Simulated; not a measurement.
Structure of molten Si24O48Cu (periodic cell): The frame is taken from the liquid, at a set temperature of 3500 K (mean kinetic temperature of the stretch 3796 K), run with the CHGNet potential and a short-range wall. O atoms were pushed apart under 1.9 Å during the dynamics, to hinder bonds among them. The volume is set by the preparation, not predicted. It is a model cell: composition and starting density were chosen by hand, and all elements were melted together. Levels lie close to the Fermi energy in this frame, and no moments were tried. The stretch lasted under a few ps.

```yaml
crystal:
  lattice:
    - [10.32088, 0.00000, 0.00000]
    - [0.00000, 10.32088, 0.00000]
    - [0.00000, 0.00000, 10.32088]
  atoms:
    - { symbol: Si, position: [0.52501, 0.34079, 0.19978] }
    - { symbol: Si, position: [0.95084, 0.53349, 0.45639] }
    - { symbol: Si, position: [0.49492, 0.93914, 0.31561] }
    - { symbol: Si, position: [0.43890, 0.12246, 0.10169] }
    - { symbol: Si, position: [0.21964, 0.08834, 0.87364] }
    - { symbol: Si, position: [0.51185, 0.76336, 0.53081] }
    - { symbol: Si, position: [0.60697, 0.50424, 0.90672] }
    - { symbol: Si, position: [0.16216, 0.44427, 0.29224] }
    - { symbol: Si, position: [0.67747, 0.98585, 0.94128] }
    - { symbol: Si, position: [0.90503, 0.25644, 0.52938] }
    - { symbol: Si, position: [0.46386, 0.44629, 0.49132] }
    - { symbol: Si, position: [0.42259, 0.04071, 0.66988] }
    - { symbol: Si, position: [0.78409, 0.26914, 0.81858] }
    - { symbol: Si, position: [0.23674, 0.32697, 0.59289] }
    - { symbol: Si, position: [0.82915, 0.80031, 0.47432] }
    - { symbol: Si, position: [0.60019, 0.86701, 0.71415] }
    - { symbol: Si, position: [0.11678, 0.35039, 0.87781] }
    - { symbol: Si, position: [0.03196, 0.70261, 0.66614] }
    - { symbol: Si, position: [0.08401, 0.82373, 0.89568] }
    - { symbol: Si, position: [0.61393, 0.21595, 0.46546] }
    - { symbol: Si, position: [0.73273, 0.87675, 0.22031] }
    - { symbol: Si, position: [0.14952, 0.59152, 0.01484] }
    - { symbol: Si, position: [0.17069, 0.13893, 0.38099] }
    - { symbol: Si, position: [0.86719, 0.66958, 0.90399] }
    - { symbol: O, position: [0.42413, 0.46045, 0.30109] }
    - { symbol: O, position: [0.47780, 0.12403, 0.52201] }
    - { symbol: O, position: [0.70000, 0.84095, 0.84619] }
    - { symbol: O, position: [0.16257, 0.74658, 0.00458] }
    - { symbol: O, position: [0.90697, 0.82824, 0.90091] }
    - { symbol: O, position: [0.54943, 0.01198, 0.77561] }
    - { symbol: O, position: [0.98963, 0.59965, 0.97910] }
    - { symbol: O, position: [0.19166, 0.46390, 0.94060] }
    - { symbol: O, position: [0.96865, 0.33370, 0.87802] }
    - { symbol: O, position: [0.68471, 0.81167, 0.55806] }
    - { symbol: O, position: [0.53594, 0.62043, 0.52060] }
    - { symbol: O, position: [0.12697, 0.97458, 0.92394] }
    - { symbol: O, position: [0.58496, 0.36431, 0.47384] }
    - { symbol: O, position: [0.79622, 0.12557, 0.90650] }
    - { symbol: O, position: [0.22317, 0.46806, 0.43639] }
    - { symbol: O, position: [0.37394, 0.40747, 0.62010] }
    - { symbol: O, position: [0.18371, 0.25448, 0.28102] }
    - { symbol: O, position: [0.73882, 0.17440, 0.50807] }
    - { symbol: O, position: [0.16412, 0.36014, 0.72684] }
    - { symbol: O, position: [0.43925, 0.83166, 0.41899] }
    - { symbol: O, position: [0.83315, 0.91433, 0.33122] }
    - { symbol: O, position: [0.63497, 0.98572, 0.30767] }
    - { symbol: O, position: [0.15543, 0.78437, 0.73974] }
    - { symbol: O, position: [0.86278, 0.65497, 0.42355] }
    - { symbol: O, position: [0.94910, 0.80729, 0.55288] }
    - { symbol: O, position: [0.04355, 0.59247, 0.53115] }
    - { symbol: O, position: [0.00223, 0.46969, 0.31013] }
    - { symbol: O, position: [0.95706, 0.20457, 0.40238] }
    - { symbol: O, position: [0.20323, 0.19906, 0.53339] }
    - { symbol: O, position: [0.22312, 0.55619, 0.16177] }
    - { symbol: O, position: [0.54168, 0.71859, 0.70494] }
    - { symbol: O, position: [0.46448, 0.90353, 0.60784] }
    - { symbol: O, position: [0.66971, 0.36918, 0.83143] }
    - { symbol: O, position: [0.28960, 0.07808, 0.74555] }
    - { symbol: O, position: [0.15790, 0.21615, 0.90986] }
    - { symbol: O, position: [0.94054, 0.59590, 0.74505] }
    - { symbol: O, position: [0.54640, 0.01736, 0.03347] }
    - { symbol: O, position: [0.09119, 0.01087, 0.34137] }
    - { symbol: O, position: [0.59927, 0.46087, 0.09428] }
    - { symbol: O, position: [0.61871, 0.76165, 0.21499] }
    - { symbol: O, position: [0.91370, 0.41867, 0.53221] }
    - { symbol: O, position: [0.73569, 0.60335, 0.93607] }
    - { symbol: O, position: [0.37127, 0.04392, 0.21834] }
    - { symbol: O, position: [0.75978, 0.95927, 0.09153] }
    - { symbol: O, position: [0.32282, 0.11887, 0.98969] }
    - { symbol: O, position: [0.83109, 0.25679, 0.68590] }
    - { symbol: O, position: [0.59884, 0.22976, 0.28996] }
    - { symbol: O, position: [0.42767, 0.29030, 0.08580] }
    - { symbol: Cu, position: [0.54492, 0.61593, 0.26449] }
```

Calculation: PBE, scalar-relativistic without spin-orbit coupling (plane waves to 420 eV, PAW). Sampling: the zone centre alone; Fermi-Dirac width 0.1 eV; no spin polarisation, though the count of electrons is odd. One k-point is coarse where levels lie close to the Fermi energy, as here: forces can move by some tenths of an eV/Å on a denser mesh.

Task: What static pressure (without the ions' kinetic part) does the frame have on this sampling and cutoff?

Result: 2.73 GPa

Task: List the forces that the calculation returns.

Result: 
```
atom     Fx     Fy      Fz
----  -----  -----  ------
Si1    0.47   5.14   -0.88
Si2   -6.22  -2.48  -12.76
Si3   -4.29   0.04   -2.04
Si4   -2.44  -0.33   -5.73
Si5    0.20  -1.22    8.16
Si6    2.18   0.13    5.43
Si7    0.50  -0.77    2.41
Si8   -0.54  -0.59   -0.77
Si9    3.18   1.45    2.54
Si10  -5.71   2.05    2.66
Si11  -3.25   6.25   -1.76
Si12   2.38   1.87   -1.49
Si13   3.76  -1.70    7.71
Si14  -0.05   8.08    1.97
Si15  -2.85   0.41   -5.44
Si16   1.32  -3.47    3.00
Si17  -3.72   1.73   -3.27
Si18  -1.64  -1.81   -4.72
Si19  -0.82   2.78   -0.88
Si20  -7.51  -0.96   -4.73
Si21  -1.93   1.30   -0.57
Si22  -1.99  -1.02    3.91
Si23  -4.93  -1.08   -1.52
Si24   3.81  -1.40   -2.23
O25    3.23  -1.43    1.55
O26    0.10   0.57    1.59
O27   -2.39   4.09   -0.15
O28    2.17   0.36   -0.08
O29    4.44  -1.70   -0.15
O30    0.03   1.31   -0.26
O31   -0.14  -0.36    1.45
O32    2.15   2.07    0.46
O33   -5.43   0.55    0.27
O34    0.16   2.02   -0.88
O35   -1.71  -9.61   -4.06
O36   -0.89  -1.70   -1.39
O37    2.01   1.13    1.85
O38   -3.50  -0.42   -0.98
O39    1.11  -1.94    1.50
O40    1.40  -0.86   -1.47
O41    0.93   3.73   -1.08
O42    7.38  -2.45    1.73
O43    0.80  -0.09   -3.57
O44   -1.82   1.79   -6.66
O45    2.37  -4.30    3.75
O46   -0.73   1.38    0.34
O47   -3.26  -0.98    0.92
O48   -4.81   0.34   -2.49
O49    5.71   2.14    7.10
O50   13.63   9.66   11.71
O51    1.53   0.60   -0.13
O52    2.57  -1.14   -0.31
O53   -0.41  -4.57   -2.48
O54   -2.49  -1.66    1.16
O55   -1.08   2.26    0.93
O56   -1.29   0.38    1.45
O57   -1.30   1.28    0.99
O58    3.73  -1.17   -6.46
O59   -0.73  -1.64    0.95
O60   -0.88   3.72    1.70
O61   -0.27   1.39   -0.36
O62    3.10   0.89    1.33
O63   -0.42  -1.05    0.90
O64    1.30   2.33   -0.14
O65   -3.63  -7.83    3.54
O66   -1.42  -0.57   -0.03
O67    2.53  -3.03    4.27
O68    0.41  -1.44   -2.04
O69    2.41  -2.66    0.40
O70    3.97  -1.16   -7.35
O71   -1.14   0.39   -0.26
O72    1.55  -2.82    2.29
Cu73  -0.86  -2.20   -0.34
```
(forces in eV/Å)
